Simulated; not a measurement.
## How the band gap of InGa3N4 (P3m1, No. 156, 8 atoms in the cell; start mp-1223879) moves with the method

No measured value is used here.

| level (code) | value (eV) |
|---|---|
| LDA | 0.73 |
| PBEsol+SOC | [?] |
| r²SCAN+SOC | [?] |
| dielectric-dependent PBEsol hybrid | 1.69 |
| HSE06+SOC | 1.85 (direct) |
| PBE0 | 2.52 |
| r²SCAN0 | 2.77 |

Task: Complete the blanks.

Result: 
- PBEsol+SOC, value (eV): 0.68 (direct)
- r²SCAN+SOC, value (eV): 1.07 (direct)

Computed values are for a static lattice. Spin–orbit coupling is included only where a level's name says +SOC; with heavier elements it mostly lowers gaps and can invert bands.  The dielectric-dependent PBEsol hybrid took an exact-exchange fraction of 0.145 (1/ε∞ as computed). Dielectric-dependent PBEsol hybrid, HSE06+SOC, PBE0, r²SCAN0: the gap is read on the k mesh or supercell of the run alone and can be too large. Values are at the PBEsol cell. Cutoffs and k meshes differ between the levels. The program's density-functional and Hartree–Fock values are scalar-relativistic unless marked +SOC, with PAW data made under PBE.

A start named mp-… is a Materials Project structure, which need not be a measured phase.
